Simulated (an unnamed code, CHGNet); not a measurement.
BaF2 (fluorite), {111} plane, cut in the gap of 0.90 Å between Ba and F layers, slip along 1/2<110>

One fault in a tilted periodic cell of 18 layers (21.639 Å high, held); atoms relax along the normal alone, which with the held height raises the peaks somewhat. Slip vector 4.417 Å long. Levels: PBE (unnamed code, plane waves, PAW) and the machine-learned potential CHGNet 0.3.0.

No spin-orbit coupling.

| fraction of slip | CHGNet γ (mJ/m²) | PBE γ (mJ/m²) |
|---|---|---|
| 0.000 | 0 | 0 |
| 0.083 | 134 | … |
| 0.167 | 510 | 539 |
| 0.250 | 982 | 997 |
| 0.333 | 1360 | 1340 |
| 0.417 | 1580 | … |
| 0.500 | 1650 | 1610 |
| 0.583 | 1580 | … |
| 0.667 | 1360 | 1340 |
| 0.750 | 982 | 997 |
| 0.833 | 510 | 539 |
| 0.917 | 134 | … |

### Question
Complete the blanks.

### Answer

- 0.083, PBE γ (mJ/m²): 146
- 0.417, PBE γ (mJ/m²): 1550
- 0.583, PBE γ (mJ/m²): 1550
- 0.917, PBE γ (mJ/m²): 146

At the PBE peak CHGNet gives 102 % of the PBE energy.
